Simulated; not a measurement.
**How the cohesive energy of spinel MgAl₂O₄ moves with the method**

No measured value is used here.

```csv
level (code),value (eV/atom),cell (Å³/atom)
LDA,6.92,9.22
PBE,5.93,9.73
PBEsol,6.31,9.51
r²SCAN,6.15,9.43
HSE06,5.86,9.41
```

Each level is taken at its own relaxed cell. Cutoffs and k meshes differ between the levels. The program's density-functional and Hartree–Fock values are scalar-relativistic unless marked +SOC, with PAW data made under PBE.

The program is a quantum-chemistry and plane-wave code.
